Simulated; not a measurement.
Base system: KNbO3 in the cubic perovskite structure (space group Pm-3m, No. 221).

```xyz
5
Lattice="4.0266 0.0000 0.0000 0.0000 4.0266 0.0000 0.0000 0.0000 4.0266" Properties=species:S:1:pos:R:3 pbc="T T T"
K      0.0000     0.0000     0.0000
Nb     2.0133     2.0133     2.0133
O      0.0000     2.0133     2.0133
O      2.0133     2.0133     0.0000
O      2.0133     0.0000     2.0133
```

Computed with Kohn–Sham DFT with the PBE functional, run with PAW and 420 eV plane waves, spin-orbit coupling left out, earlier PAW set.

Base values:

| Quantity | Result |
|---|---|
| Band gap | 1.53 eV |
| Gap character | indirect, R → Γ |
| Density | 4.58 g/cm³ |

The change: a negative pressure, −2 GPa.

Estimate the effect on the band gap.

The band gap drops by 0.02 eV (1.53 eV → 1.51 eV).

Estimate the effect on the gap character.

The gap character remains indirect, R → Γ.

Estimate the effect on the density.

The density decreases by 0.05 g/cm³, from 4.58 g/cm³ to 4.53 g/cm³.

Load acts through the strain it causes; cell and atoms are relaxed under it. No phonon test of stability was made. Many cubic perovskites are stable only at high temperature; tilts and polar distortions were not tested. This is not the structure that KNbO3 has at room temperature and ambient pressure.
